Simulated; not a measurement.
Start from TlBr in the CsCl type structure (space group Pm-3m, No. 221; a = 4.053 Å). Axes: x, y, z lie along the cube axes.

Method: Kohn–Sham DFT with the PBE functional, run with PAW and 420 eV plane waves, no SOC, earlier PAW set.

Free-standing slabs (2 atom(s) a layer) normal to [110] with 15 Å of vacuum; in-plane cell held at bulk.

One change was made to it. Results:

```csv
quantity,base,after
smallest direct gap,2.00 eV,2.21 eV
excess energy per area of both faces (slab less bulk energy over the cell's area: twice a surface energy),–,0.21 J/m²
gap character,–,"indirect, X → Y"
band gap,2.00 eV,2.19 eV
```

Question: Which of these changes matches the shifts?
(A) 7 layers
(B) 6 layers
(C) 2 layers
(D) 5 layers
(E) 3 layers

Answer: B, 6 layers. For comparison, the band gap in the other runs: 5 layers gives 2.11 eV; 2 layers gives 2.75 eV; 7 layers gives 2.09 eV; 3 layers gives 2.03 eV.

The excess energy carries the mismatch between the slab's and the bulk's meshes. With Tl present, leaving out spin-orbit coupling can change the band edges. Stability against distortions was not tested. Labels are those of the standard path for the cell's own space group.
